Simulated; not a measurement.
This concerns the energy of configuration A over configuration B. The value is E(A) − E(B).

Cell A: a stack of composition RuSi15H8O34 on the in-plane vectors of Ru (hcp, P6₃/mmc) (0001), but not a cut of that crystal, 58 atoms, rectangular cell of 8.17 × 9.43 Å (77.0 Å²), symmetry P1 within 0.02 Å, 11.5 Å thick under 16 Å of vacuum, so it may be strained; planes from bottom to top: H | SiH3O5 | Si2O2 | O3 | Si6O10 | O | RuSi6H2O11 | H2O2, its two faces unlike (dipole correction applied); a model cell; spin state with PBE: run without spin, k-point mesh 5×4×1.
```
CELL_PARAMETERS angstrom
      8.16581     0.00000     0.00000
      0.00000     9.42906     0.00000
      0.00000     0.00000    27.78112
ATOMIC_POSITIONS crystal
  O  0.54067 0.11314 0.61380
  O  0.31489 0.81213 0.43399
  O  0.89953 0.54380 0.47904
  O  0.19810 0.14192 0.61667
  O  0.78933 0.67877 0.35676
  O  0.88047 0.07935 0.59696
  O  0.66652 0.86543 0.59563
  O  0.47713 0.64512 0.59699
  O  0.64005 0.36240 0.47926
  O  0.16008 0.06762 0.43476
  O  0.30400 0.28918 0.47316
  O  0.65858 0.04063 0.50246
  O  0.40660 0.55261 0.46709
  O  0.96641 0.27983 0.46148
  O  0.89361 0.49368 0.65403
  O  0.34156 0.90368 0.59123
  O  0.49193 0.78470 0.51428
  O  0.42616 0.40702 0.55089
  O  0.79131 0.42380 0.39898
  O  0.85424 0.80283 0.51143
  O  0.00818 0.83348 0.40488
  O  0.99768 0.33166 0.57812
  O  0.26287 0.94291 0.35370
  O  0.95168 0.60428 0.57143
  O  0.21483 0.49578 0.61947
  O  0.69117 0.83061 0.43101
  O  0.79361 0.96219 0.34976
  O  0.50588 0.40847 0.64667
  O  0.16436 0.69802 0.50887
  O  0.10648 0.11700 0.52642
  Si 0.44775 0.39693 0.49263
  Si 0.35945 0.04568 0.62611
  Si 0.81942 0.82602 0.38543
  Si 0.70292 0.89009 0.48619
  Si 0.33800 0.70914 0.47991
  Si 0.96801 0.66272 0.51594
  Si 0.01854 0.47644 0.61016
  Si 0.82158 0.39832 0.45602
  Si 0.18315 0.91758 0.40712
  Si 0.04302 0.16468 0.57966
  Si 0.71291 0.02305 0.62095
  Si 0.40517 0.48357 0.60350
  Si 0.13479 0.19315 0.47424
  Si 0.79004 0.50741 0.34805
  Si 0.49117 0.80186 0.57523
  H  0.95876 0.78348 0.64254
  H  0.20727 0.01212 0.33378
  H  0.68315 0.99759 0.34577
  H  0.62506 0.41725 0.64850
  O  0.37167 0.00164 0.68322
  H  0.27280 0.96995 0.69921
  O  0.74532 0.00342 0.67869
  H  0.64613 0.01084 0.69799
  O  0.95368 0.45562 0.31869
  H  0.95604 0.47943 0.28484
  O  0.63015 0.46461 0.31533
  H  0.52702 0.50888 0.32358
  Ru 0.80998 0.68850 0.62842
```

Cell B: a stack of composition RuSi15H8O34 on the in-plane vectors of Ru (hcp, P6₃/mmc) (0001), but not a cut of that crystal, 58 atoms, rectangular cell of 8.17 × 9.43 Å (77.0 Å²), symmetry P1 within 0.02 Å, 11.6 Å thick under 16 Å of vacuum, so it may be strained; planes from bottom to top: H | O | Si3H3O8 | RuSi6O10 | Si6H2O14 | H2O, its two faces unlike (dipole correction applied); a model cell; spin state with PBE: run without spin, k-point mesh 5×4×1.
```xyz
58
Lattice="8.1658 0.0000 0.0000 0.0000 9.4291 0.0000 0.0000 0.0000 27.7811" Properties=species:S:1:pos:R:3 pbc="T T T"
O      3.8159     1.1547    17.5151
O      2.5530     7.7133    11.7262
O      6.9831     4.6217    13.7928
O      0.9906     1.3329    17.6339
O      7.5257     6.0900     9.9856
O      6.5274     1.3106    16.7987
O      4.8187     8.8589    15.8501
O      3.7825     6.5078    16.3368
O      4.8814     3.1883    13.1894
O      1.2468     0.1849    13.1283
O      2.1723     2.7243    13.3712
O      5.8328     0.1686    13.1258
O      3.0789     5.2109    12.9076
O      7.6830     2.3498    12.8022
O      7.6928     5.7740    18.0859
O      2.2773     8.8180    16.2891
O      4.1680     7.4511    13.8250
O      3.4463     4.0521    15.2797
O      6.4023     3.9810    11.2148
O      6.7001     7.2520    14.3846
O      0.0424     8.4536    10.9784
O     -0.2694     3.5540    16.7971
O      2.1248    10.0961    10.6261
O      0.4445     5.8886    15.5546
O      2.0046     4.8221    17.3892
O      6.0037     7.1542    11.8794
O      6.0870     8.2026     9.3725
O      4.5482     4.3703    17.7324
O      0.7325     6.4983    13.0929
O      0.4635     1.6111    15.1379
Si     3.4192     3.7775    13.6667
Si     2.3473     0.4116    17.5986
Si     6.9355     7.4967    10.5753
Si     5.7380     8.0656    13.2486
Si     2.6305     6.7887    13.1008
Si     7.7085     6.0115    14.1278
Si     0.4502     5.0019    16.9756
Si     6.4512     3.4574    12.7445
Si     1.4652     8.9374    11.5596
Si    -0.1456     1.9372    16.6005
Si     5.2306     0.3639    17.1248
Si     3.4749     4.9406    16.6550
Si     0.8373     1.7773    13.5720
Si     7.2681     4.4769     9.9209
Si     3.5470     7.8721    15.4502
H      7.4831     6.7142    17.9730
H      1.5307     1.2706    10.1501
H      5.4949    -0.5055     9.6360
H      5.4557     4.7128    17.7290
O      2.4309     8.9784    18.9953
H      1.6038     8.6720    19.3933
O      5.7450     8.8785    18.4007
H      5.0319     8.5112    18.9481
O      8.7395     3.7287     9.8529
H      9.4990     4.2746    10.1051
O      6.3584     4.0144     8.6450
H      6.7011     4.2250     7.7656
Ru     1.3067     7.8591    14.6300
```

Plane-wave PAW calculations with the program, its default PAW set, cutoff 420 eV, 500 eV for r2SCAN. The structures are at rest with PBE, within the held lattices; other levels are single points on them. Neutral cells; Fermi-Dirac smearing of at most 0.10 eV in the solids, energies taken to zero width. The lattices are those relaxed with PBE or held as stated, so at other levels the solids can be strained, which adds to the spread. Larger cells are relaxed from a start prepared with the learned potential CHGNet, on a coarser mesh till forces fall under 0.03 eV/Å, which some starts already meet. A dispersion term (D3(BJ), or D4 for r2SCAN) was computed beside these levels and is taken off wherever the name lacks it. Static lattices, no vibrational contributions. Cells are local rest points, mostly with their start's symmetry. The d electrons get no Hubbard U. No correction for cell size.

Problem. What is the computed value (PBE)?

Solution. 0.04 eV for A less B, too close to call.

Problem. What do the other levels give, and how wide is the spread?

Solution. 
```json
[
 {"Functional": "r2SCAN", "value (eV)": "-0.29", "less PBE": "-0.33"}
]
```

The levels shown span 0.33 eV, from r2SCAN (-0.29) to PBE (0.04).
